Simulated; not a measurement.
A structure of wurtzite AlN, (11-20) cell, strained to ZnO (held in plane at the lattice of ZnO) off equilibrium:

```yaml
crystal:
  lattice:
    - [5.68024, 0.00000, 0.00000]
    - [0.00000, 5.29381, 0.00000]
    - [0.00000, 0.00000, 3.00109]
  atoms:
    - { symbol: Al, position: [0.00000, 0.00000, 0.00000] }
    - { symbol: N, position: [0.00000, 0.37600, 0.00000] }
    - { symbol: Al, position: [0.66667, 0.50000, 0.00000] }
    - { symbol: N, position: [0.66667, 0.87600, 0.00000] }
    - { symbol: Al, position: [0.50000, 0.00000, 0.50000] }
    - { symbol: N, position: [0.50000, 0.37600, 0.50000] }
    - { symbol: Al, position: [0.16667, 0.50000, 0.50000] }
    - { symbol: N, position: [0.16667, 0.87600, 0.50000] }
```

Calculation: PBE (plane waves to 420 eV, PAW). Scalar-relativistic, without spin–orbit coupling. Its k-point mesh 6×6×10, Fermi–Dirac width 0.01 eV.

Q: What forces act on the atoms (eV/Å, in the order given), and what is the pressure?

A: 
```csv
atom,Fx,Fy,Fz
Al1,-0.430,0.122,0.000
N2,-0.558,-0.122,0.000
Al3,0.430,0.122,0.000
N4,0.558,-0.122,0.000
Al5,-0.430,0.122,0.000
N6,-0.558,-0.122,0.000
Al7,0.430,0.122,0.000
N8,0.558,-0.122,0.000
```

Pressure: -8.69 GPa.
